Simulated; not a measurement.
```
CELL_PARAMETERS angstrom
      4.05606     0.00000     0.00000
      0.00000     4.05606     0.00000
      0.00000     0.00000    34.52043
ATOMIC_POSITIONS crystal
  Cd 0.00000 0.00000 0.00394
  Se 0.50000 0.50000 0.00194
  Cd 0.50000 0.50000 0.08376
  Se 0.00000 0.00000 0.08572
  Cd 0.00000 0.00000 0.16902
  Se 0.50000 0.50000 0.16788
  Cd 0.50000 0.50000 0.25075
  Se 0.00000 0.00000 0.25189
  Cd 0.00000 0.00000 0.33601
  Se 0.50000 0.50000 0.33405
  Cd 0.50000 0.50000 0.41583
  Se 0.00000 0.00000 0.41783
  Na 0.00000 0.00000 0.50456
  Cl 0.50000 0.50000 0.50394
  Na 0.50000 0.50000 0.58656
  Cl 0.00000 0.00000 0.58663
  Na 0.00000 0.00000 0.66880
  Cl 0.50000 0.50000 0.66881
  Na 0.50000 0.50000 0.75097
  Cl 0.00000 0.00000 0.75096
  Na 0.00000 0.00000 0.83320
  Cl 0.50000 0.50000 0.83314
  Na 0.50000 0.50000 0.91520
  Cl 0.00000 0.00000 0.91582
```

Calculation: PBE (plane waves to 420 eV, PAW). Scalar-relativistic, without spin–orbit coupling; PBE gaps are too small against experiment. Its k-point mesh 8×8×1, Fermi–Dirac width 0.01 eV.

**Question.** This cell holds two materials in layers. Name them, and give its gap.

**Answer.** A (001) superlattice of 6 layers of CdSe and 6 of NaCl (both in the rock salt type), in-plane lattice that of CdSe; the cell holds Cd6Se6Na6Cl6 (CdSe held in this type, which need not be the stable form).
The strain of bulk NaCl held on this lattice, in plane and along the normal is +0.68 %, then -0.38 % and the PBE gap of the superlattice over the mesh and listed points off it is closed, bands overlapping by 0.1 eV.
